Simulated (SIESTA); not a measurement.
Checking a run of SIESTA on InCuS2 (I-42d, 8 atoms in the cell). The aim is a self-consistent single point with DFT, GGA PBE, numerical atomic orbitals DZP, PseudoDojo PBE standard norm-conserving potentials (rewritten from UPF to PSML).

Cell that was meant: a = 6.6526 Å, b = 6.6526 Å, c = 6.6526 Å, α = 132.07°, β = 132.07°, γ = 70.11°.

Part of the input:

```
SCF.Mixer.Method             Pulay
SCF.Mixer.Weight             0.2
SCF.Mixer.History            8
SCF.DM.Tolerance             1.0E-01
SCF.H.Tolerance              1.0 eV
Diag.ParallelOverK           true
WriteForces                  true
```

Log, with long lists cut:

```
reinit: Reading from file input.fdf

reinit: System Name: InCuS2
reinit: System Label: InCuS2

   [... lines left out ...]
        2.701960   -2.701960    5.445704
        2.701960    2.701960   -5.445704

outcell: Cell vector modules (Ang)   :    6.652584    6.652584    6.652584
outcell: Cell angles (23,13,12) (deg):    132.0733    132.0733     70.1132
outcell: Cell volume (Ang**3)        :    159.0274
new_DM -- step:     1
Initializing Density Matrix...

Attempting to read DM from file... Failed...
DM filled with atomic data:

InitMesh: MESH = 72 x 72 x 54 = 279936
InitMesh: Mesh cutoff (required, used) =   400.000   427.421 Ry

stepf: Fermi-Dirac step function
        iscf     Eharris(eV)        E_KS(eV)     FreeEng(eV)     dDmax    Ef(eV) dHmax(eV)
   scf:    1   -13287.224059   -14527.154275   -14527.456054  1.447833  1.242107123.346650
   scf:    2   -14817.801834   -15085.599157   -15085.599157  2.051970 -3.326618 40.145376
   scf:    3   -15132.490236   -15110.649434   -15110.649435  0.274836 -3.287346 26.692722
   scf:    4   -15140.545779   -15130.871318   -15130.871645  0.495558 -2.944762  3.275191
   scf:    5   -15130.592342   -15131.163159   -15131.165782  0.091079 -2.725646  2.531470
   scf:    6   -15130.555128   -15131.159372   -15131.159934  0.098219 -2.959262  2.540023
   scf:    7   -15131.462051   -15131.345028   -15131.346062  0.024207 -2.894027  0.862657
SCF Convergence by DM+H criterion
max |DM_out - DM_in|         :     0.0242068024
max |H_out - H_in|      (eV) :     0.8626571223
SCF cycle converged after 7 iterations

Using DM_out to compute the final energy and forces

siesta: E_KS(eV) =           -15131.3450

siesta: E_KS - E_eggbox =    -15131.3450

siesta: Atomic forces (eV/Ang):
     1   -0.001124   -0.001116    0.000976
     2   -0.001116   -0.001124    0.000976
     3   -0.002009   -0.001635    0.001723
     4   -0.001635   -0.002009    0.001723
     5    0.191268    0.001755   -0.000416
     6    0.001031   -0.188525    0.000112
     7   -0.188525    0.001031    0.000112
     8    0.001755    0.191268   -0.000416
   Tot   -0.000354   -0.000354    0.004789
   Max    0.191268
   [... lines left out ...]
siesta: FreeEng =    -15131.346062
   [... lines left out ...]
siesta:    -0.000041   -0.049903    0.000399
siesta:     0.000399    0.000399   -0.053317

siesta: Cell volume =        159.027362 Ang**3

siesta: Pressure (static):
siesta:                Solid            Molecule  Units
siesta:           0.00055591          0.00055318  Ry/Bohr**3
siesta:           0.05104099          0.05079035  eV/Ang**3
siesta:          81.77668458         81.37511588  kBar
```

**Question.** Can these results be used? Check the input.

**Answer.** The run is not sound. The fault is a convergence threshold that is too loose. A loop that stops early leaves an energy error of second order in the density error, but errors of first order in forces and stress. To fix it, tighten the threshold. The run converged in 7 iterations without an error; against the sound input the free energy rises by 3.2 meV/atom, the pressure goes from 8.05 to 8.18 GPa, the largest force goes from 0.320 to 0.191 eV/Å and the gap on the mesh goes from 0.604 to 0.693 eV.

An input that runs soundly differs in these lines (not the only fix; some lines may just follow from the change or write a value another way):
```diff
-SCF.DM.Tolerance             1.0E-01
-SCF.H.Tolerance              1.0 eV
+SCF.DM.Tolerance             1.0E-04
```

With that input, the run converged in 14 iterations: free energy E − TS -15131.3719 eV; top of the valence band (on the code's own zero) -3.29 eV; gap on the k-point mesh 0.60 eV; pressure 8.05 GPa; largest force (vector length) 0.320 eV/Å (DFT, GGA PBE, numerical atomic orbitals DZP, PseudoDojo PBE standard norm-conserving potentials (rewritten from UPF to PSML)).

On the sound input: the starting cell comes from a database of computed structures (which also holds hypothetical and non-ambient phases and stackings), without a prior relaxation at this level. Its lattice was rescaled by a random factor within 2.5 % of one. Values carry the incompleteness of an atom-centred basis. With a pressure of about 8 GPa the cell is away from its equilibrium volume at this level.
